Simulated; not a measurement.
Consider this model of amorphous Ti20O45Nb2.

```
CELL_PARAMETERS angstrom
      9.49308     0.03889    -0.27871
      0.03889     9.55465     0.20476
     -0.27871     0.20476     9.17193
ATOMIC_POSITIONS crystal
  Ti 0.78118 0.54125 0.25346
  Ti 0.17177 0.73558 0.60858
  Ti 0.34739 0.42814 0.01626
  Ti 0.80843 0.10041 0.25208
  Ti 0.83383 0.39747 0.98548
  Ti 0.51331 0.30354 0.35460
  Ti 0.37223 0.01431 0.54862
  Ti 0.98305 0.28537 0.68718
  Ti 0.16778 0.18561 0.33445
  Ti 0.98912 0.98469 0.52339
  Ti 0.70164 0.05879 0.62302
  Ti 0.67368 0.43881 0.60471
  Ti 0.57817 0.57331 0.87268
  Ti 0.31189 0.43551 0.63154
  Ti 0.64924 0.84194 0.35749
  Ti 0.09515 0.80984 0.23904
  Ti 0.36532 0.77907 0.12542
  Ti 0.10449 0.50369 0.21457
  Ti 0.35092 0.07697 0.89285
  Ti 0.68615 0.91705 0.96760
  O  0.96547 0.15757 0.37592
  O  0.50024 0.75596 0.26720
  O  0.65159 0.03756 0.81138
  O  0.87232 0.42812 0.61852
  O  0.46305 0.39359 0.52967
  O  0.82419 0.16905 0.05717
  O  0.37238 0.15845 0.38297
  O  0.65755 0.23048 0.57980
  O  0.16368 0.44757 0.03872
  O  0.90402 0.56916 0.91859
  O  0.23274 0.64499 0.22970
  O  0.65138 0.19225 0.28320
  O  0.44175 0.92490 0.99537
  O  0.26109 0.90698 0.23298
  O  0.68511 0.51866 0.07857
  O  0.06451 0.81570 0.43760
  O  0.42243 0.61919 0.00590
  O  0.65539 0.74955 0.90565
  O  0.16535 0.31490 0.65984
  O  0.76114 0.69696 0.37948
  O  0.24449 0.58615 0.52533
  O  0.88585 0.91128 0.93050
  O  0.40364 0.46522 0.80896
  O  0.31932 0.84731 0.63991
  O  0.67746 0.44370 0.39023
  O  0.16044 0.36937 0.35869
  O  0.42729 0.39582 0.20425
  O  0.00175 0.84113 0.68468
  O  0.14290 0.63244 0.78073
  O  0.97094 0.28153 0.88590
  O  0.68101 0.39979 0.84139
  O  0.69708 0.93681 0.17813
  O  0.39828 0.11785 0.70170
  O  0.15573 0.05547 0.87421
  O  0.17102 0.05700 0.50706
  O  0.90739 0.40244 0.18568
  O  0.55895 0.94613 0.51600
  O  0.97637 0.96275 0.18319
  O  0.13314 0.79076 0.01430
  O  0.13305 0.17000 0.13594
  O  0.90839 0.10175 0.66575
  O  0.96484 0.64608 0.22258
  O  0.80099 0.97051 0.44599
  O  0.37963 0.23598 0.97658
  O  0.61000 0.60145 0.67143
  Nb 0.00804 0.08210 0.00223
  Nb 0.00456 0.73442 0.87354
```

Methods: PBE, scalar-relativistic without spin-orbit coupling; r2SCAN, scalar-relativistic without spin-orbit coupling; HSE06, scalar-relativistic without spin-orbit coupling. Neutral PBE cell, which sets geometry, pressure and energy: sampling: a 2×2×2 Γ-centred mesh; Fermi-Dirac width 0.02 eV; no spin polarisation. Exact exchange is cut at the faces of this 9 Å cell, which leaves hybrid gaps a finite-size error.

Preparation: random packing, a CHGNet melt and quench, and a DFT relaxation. O atoms were pushed apart under 1.9 Å during the dynamics, to hinder bonds among them. The hot cell started wider than the set density and was brought back towards it in steps. It is the lowest in DFT energy of 2 quenches. It is a model cell: composition and starting density were chosen by hand, and all elements were melted together. No dispersion term was used. Its density started from a set value of 3.72 and ended at 3.72 g/cm³. The quench (nominally 300 K/ps over its main leg) was far faster than any real one, so the model tends to hold more defects than a real film. A cell of this size samples the disorder only roughly. The volume was held where the preparation left it and the shape relaxed.

Problem. Give the pressure, the energy against reference phases and the spacing of the highest filled and lowest empty levels.

Solution. 
```yaml
Pressure on a 2×2×2 Γ-centred mesh: 4.02 GPa
Largest force and stress component on that mesh (the relaxation ran on the zone centre alone): 0.11 eV/Å and 4.1 GPa
Energy relative to anatase TiO2 + Nb2O5 (C2/m) (lowest mix at this level among the phases computed, not always the ambient ones): 0.149 eV/atom
Level gap on a 2×2×2 Γ-centred mesh (PBE): 2.58 eV
Level gap at the zone centre (PBE): 2.64 eV
Level gap at the zone centre (r2SCAN): 2.99 eV
Level gap at the zone centre (HSE06): 4.16 eV
Distance between the nearest levels spread over more than a fifth of the atoms or a third of the atoms of their main element (six at least) (PBE, zone centre): 2.73 eV
```

Problem. At PBE and the zone centre, how localised are the states just below and above the Fermi level (participation number: the atoms over which a state spreads)?

Solution. The highest filled state is spread over 10.1 atoms' worth, largest on O34, with weights by element (charge in smoothed Voronoi cells) O 0.94, Ti 0.06, Nb 0.01. The lowest empty state is spread over 17.7 atoms' worth, largest on Ti12, with weights by element (charge in smoothed Voronoi cells) Ti 0.76, O 0.20, Nb 0.04.

At PBE the levels at the filled edge of the gap are localised (band-tail or defect states).

Cut-offs for bonds: Ti-Ti 3.12 Å, Ti-O 2.58 Å, Ti-Nb 3.12 Å, O-O 1.58 Å, O-Nb 2.53 Å, Nb-Nb 3.12 Å. Two cations that share two anions don't count as bonded, nor two that share one unless they lie closer than Ti-Ti 3.04 Å, Ti-Nb 3.04 Å, Nb-Nb 3.04 Å.

Added carriers, by the program with PBE, scalar-relativistic without spin-orbit coupling on the zone centre alone. Charged cells keep the cell fixed and stand in a uniform background, with no image correction, at a width of 0.01 eV; where the count is odd the moment is locked at 1 μB, unless the neutral cell bore moments. Each starts from the undistorted neutral geometry alone. PBE's self-interaction favours spread-out carriers, so it can miss traps that a hybrid finds.

Problem. What happens at PBE when the cell takes an extra electron and the atoms relax?

Solution. Relaxation lowers the charged cell by 0.05 eV. The largest moves are O28 0.05 Å, O51 0.05 Å, O39 0.04 Å, O25 0.04 Å. The level that holds the added charge spreads over 17.9 atoms' worth, most on Ti12 (weight 0.13): a carrier spread over the cell. No bond crosses its cut-off with a change of over 0.15 Å (metal-metal contacts aside). Made neutral again at that geometry, the cell lies +0.06 eV from the neutral start.

Problem. What happens at PBE when the cell takes a hole and the atoms relax?

Solution. Relaxation lowers the charged cell by 0.36 eV. The largest moves are O22 0.52 Å, O40 0.42 Å, Ti17 0.26 Å, Ti15 0.22 Å. The level that was emptied spreads over 3.5 atoms' worth, most on O34 (weight 0.49): a localised (trapped) carrier, which neighbours of that atom can share. No bond crosses its cut-off with a change of over 0.15 Å (metal-metal contacts aside). Made neutral again at that geometry, the cell lies +0.91 eV from the neutral start.
